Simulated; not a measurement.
A structure of (Sc,Zr)Al3 alloy cell Al12ScZr3 (Cu3Au (L1_2) type start) off equilibrium:

```xyz
16
Lattice="4.0996 4.0996 4.0996 -4.0996 4.0996 -4.0996 -4.0996 -4.0996 4.0996" Properties=species:S:1:pos:R:3 pbc="T T T"
Zr    -4.0996     0.0000     0.0000
Zr     0.0000     0.0000     0.0000
Zr     0.0000     0.0000     4.0996
Sc     0.0000     4.0996     0.0000
Al    -2.0494     0.0000     2.0494
Al    -2.0502     4.0996    -2.0502
Al    -2.0502     4.0996     2.0502
Al     2.0502     4.0996     2.0502
Al    -4.0996     2.0502     2.0494
Al     0.0000     2.0494     2.0502
Al    -4.0996    -2.0502     2.0494
Al    -4.0996     2.0502    -2.0494
Al    -2.0502     2.0494     0.0000
Al    -2.0494    -2.0502     4.0996
Al     2.0494     2.0502     4.0996
Al    -2.0494     2.0502     4.0996
```

These are PBE (plane waves to 420 eV, PAW) values and carry that method's errors. Spin–orbit coupling is left out. Its k-point mesh 6×6×6, Fermi–Dirac width 0.05 eV.

Question: What forces act on the atoms (eV/Å, in the order given), and what is the pressure?

Answer: 
| atom | Fx | Fy | Fz |
|---|---|---|---|
| Zr1 | 0.000 | 0.000 | 0.000 |
| Zr2 | 0.000 | 0.000 | 0.000 |
| Zr3 | 0.000 | 0.000 | 0.000 |
| Sc4 | 0.000 | 0.000 | 0.000 |
| Al5 | -0.075 | 0.000 | 0.075 |
| Al6 | 0.075 | 0.000 | 0.075 |
| Al7 | 0.075 | 0.000 | -0.075 |
| Al8 | -0.075 | 0.000 | -0.075 |
| Al9 | 0.000 | -0.075 | 0.075 |
| Al10 | 0.000 | 0.075 | -0.075 |
| Al11 | 0.000 | 0.075 | 0.075 |
| Al12 | 0.000 | -0.075 | -0.075 |
| Al13 | 0.075 | 0.075 | 0.000 |
| Al14 | -0.075 | 0.075 | 0.000 |
| Al15 | 0.075 | -0.075 | 0.000 |
| Al16 | -0.075 | -0.075 | 0.000 |

Pressure: 0.45 GPa.
